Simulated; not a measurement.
Start from BaTiO$_{3}$ (space group Amm2, No. 38; a = 3.971 Å, b = 5.784 Å, c = 5.836 Å).

(Cell as relaxed with PBE.)

Levels (PAW, earlier PAW set): PBE (420 eV, no spin-orbit coupling); r2SCAN (500 eV, spin-orbit coupling left out).

Each level relaxes its own structure.

| quantity | PBE | r2SCAN |
|---|---|---|
| volume per atom | 13.40 Å³ | ? |
| space group | Amm2 (No. 38) | ? |
| band gap | 2.40 eV | ? |
| gap character | indirect, T → Γ | ? |
| electron mass | 0.58 mₑ along a, 1.5 mₑ along b, 0.97 mₑ along c | ? |
| hole mass | 0.96 mₑ along a, 1.8 mₑ along b, 2.8 mₑ along c | ? |

Q: Given the PBE results, estimate those of r2SCAN.

A: 
- volume per atom, r2SCAN: 13.02 Å³
- space group, r2SCAN: Amm2 (No. 38)
- band gap, r2SCAN: 2.66 eV
- gap character, r2SCAN: indirect, T → Γ
- electron mass, r2SCAN: 0.56 mₑ along a, 1.4 mₑ along b, 0.91 mₑ along c
- hole mass, r2SCAN: 0.91 mₑ along a, 1.6 mₑ along b, 2.4 mₑ along c

PBE's volume per atom lies 0.38 Å³ above r2SCAN's (2.9 %); PBE's band gap lies 0.26 eV below r2SCAN's; the two agree on the space group and gap character. Neither level is exact; r2SCAN is the comparison here, not a measurement.

Masses are band curvatures over ±0.01 Å⁻¹ around the edge. No phonon test of stability was made. All final runs are without spin polarisation. This is not the structure that BaTiO3 has at room temperature and ambient pressure.
